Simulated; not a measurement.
## Metal–O bond length (Å)

A. TiO2 (anatase, I4₁/amd)
B. TiO2 (rutile, P4₂/mnm)

Plane-wave PAW calculations with the program, its PAW set soft_1. Each column's cells are at rest at that level. The structures are the rest points that the relaxations reached, not proven lowest. Atoms count as bonded under 1.18 times the sum of their covalent radii (1.35 for H and a metal); two metal atoms count in their first shell alone, and not where both have two or more other neighbours (but for close pairs of Ga, In, Hg or Tl). Mean, with the range where bonds differ.

```json
[
 {"cell": "A", "PBE": "1.965 (1.946 to 2.003)", "r2SCAN (own geometry)": "___"},
 {"cell": "B", "PBE": "1.973 (1.958 to 2.004)", "r2SCAN (own geometry)": "1.959 (1.948 to 1.981)"}
]
```

Question: Some entries are withheld; supply them.

Answer: 
- A, r2SCAN (own geometry): 1.951 (1.933 to 1.987)
